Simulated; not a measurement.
The parent structure is AlCr2C (space group P6_3/mmc, No. 194; a = 2.840 Å, c = 12.705 Å; non-magnetic). Axes: x lies along a and z along c of the hexagonal cell.

Structures relaxed with PBE, spin-orbit coupling left out.

Base:

Simulated powder pattern, Cu Kα1, λ = 1.54056 Å (kinematic, ideal powder, no thermal factors, no anomalous dispersion; the 14 strongest lines at most, above 2 %, up to 2θ = 90°):

| 2θ (°) | I/Imax (%) | hkl |
|---|---|---|
| 13.93 | 31 | (002) |
| 36.50 | 19 | (100) |
| 37.20 | 6.1 | (101) |
| 42.46 | 100 | (103) |
| 42.66 | 19 | (006) |
| 46.67 | 3.0 | (104) |
| 57.37 | 16 | (106) |
| 65.69 | 18 | (110) |
| 77.97 | 14 | (109) |
| 81.41 | 12 | (203) |
| 81.55 | 14 | (116) |

Perturbation: biaxial strain +2.51 %, plane normal [001], relaxed out of plane (Cartesian); in-plane vectors clamped, the third vector and the atoms free.

Problem. How do the reflections move or split?

Solution. 
Simulated powder pattern, Cu Kα1, λ = 1.54056 Å (kinematic, ideal powder, no thermal factors, no anomalous dispersion; the 14 strongest lines at most, above 2 %, up to 2θ = 90°):

```
2θ (°)  I/Imax (%)    hkl
------  ----------  -----
14.14           31  (002)
35.57           19  (100)
36.31          6.0  (101)
41.83          100  (103)
43.35           17  (006)
46.20          2.7  (104)
57.28           15  (106)
63.89           19  (110)
78.49           13  (109)
79.32           13  (203)
80.37           14  (116)
```

The indices refer to the base's conventional cell; one index is shown for lines that coincide.

Stability against distortions was not tested. Seeded moments were not kept for the base. All final runs are without spin polarisation.
